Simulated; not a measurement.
Given:

```
TlBiS2
1.0
    2.07859     1.20008     7.40006
   -2.07859     1.20008     7.40006
    0.00000    -2.40015     7.40006
Tl Bi S
1 1 2
Cartesian
  0.00000   0.00000  11.10010
  0.00000   0.00000   0.00000
  0.00000   0.00000   5.83687
  0.00000   0.00000  16.36332
```

No spin polarisation.

All numbers come from plane-wave PAW DFT at the PBE level (unnamed code 420 eV), no spin-orbit coupling. k-mesh 9×9×9 (Γ-centred); smearing 0.05 eV (Fermi–Dirac).

Predict the hole mass, valence-band top at Γ and electron mass.


* **Hole mass**: 0.24 mₑ along z, 0.21 mₑ across (at Γ)
* **Valence-band top at Γ (three highest levels, from the VBM)**: 0.00, -1.48, -1.48 eV
* **Electron mass**: 0.20 mₑ along z, 0.15 mₑ across (at Γ)

Spin-orbit coupling, missing from the scalar runs, can matter with Bi and Tl. The levels and masses belong to the bands next to the band gap. The cells carry an imposed strain or load. Effective masses come from finite differences of ±0.01 Å⁻¹. Whether these cells are dynamically stable was not tested. The cell was made from TlBiS2 (space group R-3m, No. 166) by this change: uniaxial strain ε_zz = −0.60 %.
